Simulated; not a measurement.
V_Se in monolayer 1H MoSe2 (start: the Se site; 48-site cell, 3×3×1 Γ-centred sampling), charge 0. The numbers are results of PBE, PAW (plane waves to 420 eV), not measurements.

total energy of the defect cell: -248867.9199 eV
total energy of the perfect cell: -254339.6276 eV
μ(Se) in trigonal Se, atoms added −1: -5469.0792 eV
Δμ(Se), Se-rich: 0.000 eV

**Question.** Work out the formation energy.

**Answer.** E_f = E(defect) − E(perfect) − Σ n μ = 5471.708 − (5469.079) = 2.63 eV.
